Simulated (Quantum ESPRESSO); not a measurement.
## Sensitivity of a calculation on Mg14SiBi (P-6m2, 16 atoms in the cell) to its settings

```
CELL_PARAMETERS angstrom
      6.37298     0.00000     0.00000
     -3.18649     5.51916     0.00000
      0.00000     0.00000    10.21872
ATOMIC_POSITIONS crystal
  Mg 0.99689 0.49845 0.00000
  Mg 0.50155 0.00311 0.00000
  Mg 0.50155 0.49845 0.00000
  Mg 0.99970 0.49985 0.50000
  Mg 0.50015 0.00030 0.50000
  Mg 0.50015 0.49985 0.50000
  Mg 0.16883 0.83117 0.24070
  Mg 0.66234 0.83117 0.75930
  Mg 0.16883 0.33766 0.24070
  Mg 0.16883 0.83117 0.75930
  Mg 0.66234 0.83117 0.24070
  Mg 0.16883 0.33766 0.75930
  Mg 0.66667 0.33333 0.25253
  Mg 0.66667 0.33333 0.74747
  Si 0.00000 0.00000 0.00000
  Bi 0.00000 0.00000 0.50000
```

Base run A: PBEsol, SSSP 1.1.2 efficiency (PBE) pseudopotentials run with Quantum ESPRESSO, self-consistent single point.

Its settings: ecutwfc = 50 Ry; ecutrho = 400 Ry; occupations = smearing; smearing = cold; degauss = 0.0099958 Ry; input_dft = pbesol; K_POINTS = automatic 7 7 4 0 0 0; conv_thr = 1e-10 Ry; mixing_beta = 0.7.

The starting cell comes from a database of computed structures (which also holds hypothetical and non-ambient phases and stackings), without a prior relaxation at this level.

ΔF is the free energy per atom less that of run A. A dash stands where there is no value to compare (another energy zero or no entropy term, no result, no spin, no clean gap, or a mesh too coarse for one). Absolute energies have different zeros for different potentials, functionals, Hubbard and dispersion terms and are not compared across them.

Runs:
- B: K_POINTS: automatic 7 7 4 0 0 0 → automatic 4 4 2 0 0 0
- C: K_POINTS: automatic 7 7 4 0 0 0 → automatic 5 5 3 1 1 1
- D: degauss: 0.0099958 Ry → 0.000146997 Ry
- E: vdw_corr: default → grimme-d3; dftd3_version: default → 4; dftd3_threebody: default → true [PBEsol-D3(BJ) with three-body term]
- F: nosym: default → true
- G: conv_thr: 1e-10 Ry → 0.00073 Ry
- H: degauss: 0.0099958 Ry → 0.02205 Ry; K_POINTS: automatic 7 7 4 0 0 0 → automatic 5 5 3 0 0 0
- I: conv_thr: 1e-10 Ry → 1e-11 Ry

```
run  ΔF (meV/atom)  pressure (GPa)  largest force (eV/Å)  k-points
---  -------------  --------------  --------------------  --------
A             0.00           -0.74                 0.158        24
B              7.7           -0.83                 0.081         8
C             -5.5           -0.73                 0.181        18
D             0.13           -0.76                 0.144        24
E                –           -2.63                 0.157        24
F             0.00           -0.74                 0.158        99
G             1.16            0.73                 0.162        24
H              6.1           -0.79                 0.085        10
I             0.00           -0.74                 0.158        24
```

Run B against A: The free energy rises by 7.7 meV/atom, the pressure stays near -0.83 GPa while the zz stress (positive for compression) goes from 0.30 to -0.49 GPa and the largest force goes from 0.158 to 0.081 eV/Å.

Run H against A: The free energy rises by 6.1 meV/atom, the pressure stays near -0.79 GPa while the zz stress (positive for compression) goes from 0.30 to -1.11 GPa and the largest force goes from 0.158 to 0.085 eV/Å.
